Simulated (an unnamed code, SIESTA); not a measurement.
An unnamed-code input for a self-consistent single point of TiNb (Cmmm, 2 atoms in the cell) (DFT, LDA (PW92), plane waves, PAW files made with PBE):

Unnamed-code input:
```yaml
crystal:
  lattice:
    - [1.64100500, -2.31804500, 0.00000000]
    - [1.64100500, 2.31804500, 0.00000000]
    - [0.00000000, 0.00000000, 4.64595000]
  atoms:
    - { symbol: Ti, position: [0.50000000, 0.50000000, 0.50000000] }
    - { symbol: Nb, position: [0.00000000, 0.00000000, 0.00000000] }
basis:
  ecutwfc: 420.0
kpoints:
  mp_grid: { grid: [12, 12, 7] }
hamiltonian:
  xc: lda
  pseudopotentials: { paw: { folder: ./paw }, kind: paw }
scf:
  occupations: { method: gaussian, width: 0.272 }
output:
  forces: true
  eigenvalues: true
  stress: true
```

Give the SIESTA input for the same structure, mesh, smearing and functional.

One input that does it (others would too):

```
# files in the folder: Ti.psml Nb.psml (PseudoDojo LDA standard)
SystemName  TiNb
SystemLabel TiNb

NumberOfAtoms                2
NumberOfSpecies              2
%block ChemicalSpeciesLabel
  1 22 Ti
  2 41 Nb
%endblock ChemicalSpeciesLabel
LatticeConstant              1.0 Bohr
%block LatticeVectors
     3.101050019   -4.380470195    0.000000000
     3.101050019    4.380470195    0.000000000
     0.000000000    0.000000000    8.779573089
%endblock LatticeVectors
AtomicCoordinatesFormat      Fractional
%block AtomicCoordinatesAndAtomicSpecies
     0.500000000    0.500000000    0.500000000  1
     0.000000000    0.000000000    0.000000000  2
%endblock AtomicCoordinatesAndAtomicSpecies

XC.functional                LDA
XC.authors                   PW92
PAO.BasisSize                DZP
PAO.EnergyShift              0.01 Ry
MeshCutoff                   400 Ry
%block kgrid.MonkhorstPack
   12   0   0  0.0
    0  12   0  0.0
    0   0   7  0.0
%endblock kgrid.MonkhorstPack
OccupationFunction           MP
OccupationMPOrder            0
ElectronicTemperature        0.272 eV

MaxSCFIterations             150
SCF.Mixer.Method             Pulay
SCF.Mixer.Weight             0.25
SCF.Mixer.History            8
SCF.DM.Tolerance             1.0E-05
Diag.ParallelOverK           true
WriteForces                  true
```

Basis settings and potentials, where a program has them, do not carry over. This input uses DFT, LDA PW92, numerical atomic orbitals DZP, PseudoDojo LDA standard norm-conserving potentials (rewritten from UPF to PSML). LDA parametrisations can differ slightly between programs. Both were run: pressure -9.68 GPa in the unnamed code and -11.79 in SIESTA. The unnamed code's pressure is the one without its finite-basis correction.

On SIESTA: the starting cell comes from a database of computed structures (which also holds hypothetical and non-ambient phases and stackings), without a prior relaxation at this level. Spin polarisation is off. Values carry the incompleteness of an atom-centred basis. With a pressure of about -12 GPa the cell is away from its equilibrium volume at this level.

On the unnamed code: the starting cell comes from a database of computed structures (which also holds hypothetical and non-ambient phases and stackings), without a prior relaxation at this level. Spin polarisation is off. With a pressure of about -10 GPa the cell is away from its equilibrium volume at this level.
